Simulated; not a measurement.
The reference is KBr in the rock salt structure (space group Fm-3m, No. 225; a = 6.705 Å). Axes: x, y, z lie along the cube axes.

Level of theory: PBE (PAW; 420 eV plane waves; no spin-orbit coupling).

Strains are applied to the cell and any free atomic positions relax; under biaxial strain the out-of-plane vector relaxes too.

One change was made to it. Results:

The electron mass goes from 0.39 mₑ (at Γ) to 0.38 mₑ (at Γ); the energy increases by 1.4 meV/atom; the valence-band top at Γ (three highest levels, from the VBM) goes from 0.00, 0.00, 0.00 eV to 0.00, 0.00, -0.07 eV.

What was done to the base?
(A) biaxial strain −1.67 %, plane normal [111], relaxed out of plane
(B) biaxial strain −2.50 %, plane normal [111], relaxed out of plane
(C) biaxial strain −0.42 %, plane normal [111], relaxed out of plane
(D) biaxial strain +0.42 %, plane normal [111], relaxed out of plane
(E) biaxial strain +2.50 %, plane normal [111], relaxed out of plane

A, biaxial strain −1.67 %, plane normal [111], relaxed out of plane. For comparison, the energy relative to the base in the other runs: biaxial strain −2.50 %, plane normal [111], relaxed out of plane gives +3.2 meV/atom; biaxial strain +0.42 %, plane normal [111], relaxed out of plane gives +0.1 meV/atom; biaxial strain −0.42 %, plane normal [111], relaxed out of plane gives +0.1 meV/atom; biaxial strain +2.50 %, plane normal [111], relaxed out of plane gives +2.9 meV/atom.

The levels and masses belong to the bands next to the band gap. Effective masses come from finite differences of ±0.01 Å⁻¹. Whether these cells are dynamically stable was not tested.
